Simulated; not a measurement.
Alloy series in GaP

Consider GaP in the zinc blende structure (space group F-43m, No. 216; a = 5.4514 Å).

The other end (x = 1) is InP in the zinc blende structure (space group F-43m, No. 216): 25.76 Å³/atom, gap 1.03 eV with r2SCAN.

In replaces a fraction x of Ga; each row is one arrangement (x, atoms in the cell, starting space group or random), fully relaxed.

Levels (PAW): r2SCAN (500 eV, scalar-relativistic without spin-orbit coupling); HSE06 (420 eV, no SOC).

Band gaps by level, all at the geometries relaxed with r2SCAN:

```tsv
case	r2SCAN	HSE06
base	1.85 eV	2.26 eV
x(In) = 0.25, 8 atoms, Cm	1.58 eV	2.01 eV
x(In) = 0.5, 4 atoms, P-4m2	1.36 eV	1.76 eV
x(In) = 0.5, 8 atoms, P-4m2	1.43 eV	1.82 eV
x(In) = 0.75, 8 atoms, Pmm2	1.18 eV	1.53 eV
```

Single points use the geometry relaxed with r2SCAN. The hybrid gap comes from the SCF mesh plus the semilocal run's edge points and a few special points and is an upper bound. Each cell is one ordered arrangement of few atoms, which overstates ordering effects compared with a random alloy. No phonon test of stability was made.
